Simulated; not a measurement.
Time series of an NVE run of LiF (rock salt), cell Li32F32, with the crystal as the starting point [in the run: it stayed crystalline; density 2.21 g/cm³, volume +19 % from the start crystal's]. These are PBE (plane waves, PAW) values and carry that method's errors. Free energies are counted from the first row's. On the run's last frame a denser k-mesh moved the forces by 0.002 eV/Å rms, the static pressure by -0.03 GPa and the free energy by -1 meV/atom, which is about how far such values are converged in the k-mesh alone.

```
t (fs)  F − F0 (eV)  E_kin (eV)  P (GPa)  gap at the supercell's Γ (eV)
------  -----------  ----------  -------  -----------------------------
0.0           0.000       8.616     0.33                           6.45
78.0          0.677       7.943     0.80                           5.91
156.0         1.746       6.878     1.90                           6.08
234.0        -0.368       8.987     1.26                           6.61
312.0         0.373       8.245     0.32                           6.17
390.0        -1.002       9.613     0.04                           6.47
468.0         0.562       8.055     0.47                           6.41
546.0        -0.590       9.205     0.20                           5.74
624.0         0.105       8.510     0.13                           6.07
702.0        -0.184       8.800    -0.05                           6.14
780.0         0.108       8.508     1.01                           6.48
858.0         0.017       8.603     0.12                           6.49
936.0         0.000       8.616     1.06                           6.70
1014.0        0.744       7.875    -0.43                           6.27
1092.0       -0.350       8.966     0.42                           6.59
1170.0        0.525       8.090     1.35                           6.31
1248.0        0.393       8.223     1.33                           6.52
1326.0       -0.466       9.080     1.22                           6.22
1404.0        0.431       8.187     0.83                           6.50
1482.0        0.298       8.320     0.77                           6.30
1560.0        0.212       8.406    -0.11                           6.58
1638.0        0.257       8.359     0.84                           6.71
1716.0        1.297       7.324     0.60                           6.29
1794.0        1.130       7.488     1.04                           6.38
1872.0       -0.141       8.757     0.24                           6.13
1950.0        0.410       8.208     0.60                           6.43
2028.0        0.291       8.324     1.07                           5.96
2106.0        0.666       7.952     0.69                           6.11
2184.0        0.586       8.034     0.11                           5.59
2262.0        0.595       8.023     1.33                           6.53
2340.0        1.072       7.548     1.77                           6.12
2418.0        0.094       8.522     1.46                           6.35
2496.0        1.270       7.349     1.65                           6.32
2574.0        1.154       7.465     0.89                           6.08
2652.0        1.228       7.391     1.86                           6.13
2730.0       -0.108       8.722     1.31                           6.49
2808.0        1.212       7.404     0.70                           6.28
2886.0        1.765       6.854     0.95                           6.02
2964.0       -0.483       9.098     0.03                           6.37
3042.0        0.632       7.984     0.13                           6.26
3120.0        0.232       8.384    -0.27                           6.35
3198.0       -0.196       8.808     1.06                           6.44
3276.0       -1.451      10.064    -0.02                           6.87
3354.0        0.708       7.909     0.50                           6.45
3432.0        0.908       7.714     1.07                           6.71
3510.0        0.515       8.104    -0.34                           5.91
3588.0       -0.316       8.930     2.04                           6.71
3666.0       -0.418       9.036     0.26                           6.44
3744.0        0.579       8.039     2.45                           6.48
3822.0       -0.233       8.850     0.91                           6.54
3900.0        0.105       8.509     1.46                           6.62
3978.0       -0.772       9.389     0.70                           6.49
4056.0        1.097       7.524     1.35                           6.65
```

Problem. Estimate the mean temperature and pressure of the run and judge its energy conservation.

Solution. With 3N − 3 = 189 degrees of freedom, T = 2⟨E_kin⟩/((3N − 3)k_B) = 1025 ± 1 K over all steps; mean pressure 0.75 ± 0.04 GPa; F + E_kin drifts by 0.00 meV/atom per ps, negligible against the kinetic energy. The gap at the supercell's Γ point averages 6.34 eV.
